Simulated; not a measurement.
Relaxation of the outer planes of the (100) surface of rock-salt NbC in its 1x1 cell (cut with top plane C + Nb, bottom plane C + Nb), outermost plane spacing 2.24 Å in the ideal cut.

The numbers are results of PBE (plane waves to 420 eV, PAW), not measurements.

Slab: 16 atoms, C8Nb8, 15.7 Å thick at the start; k 12x12x1, smearing 0.1 eV, dipole-corrected; all atoms relaxed; start symmetry kept, larger cells not searched; no spin, no spin-orbit, no U.

| plane | atoms | bulk spacing to the next (Å) | relaxed spacing (Å) | change (%) | rumpling (Å) |
|---|---|---|---|---|---|
| 1 | Nb + C | 2.243 | ? | ? | ? |
| 2 | Nb + C | 2.243 | 2.241 | -0.1 | 0.05 (C outermost) |

Problem. Fill in the missing entries.

Solution. 
- 1, relaxed spacing (Å): 2.202
- 1, change (%): -1.8
- 1, rumpling (Å): 0.18 (C outermost)
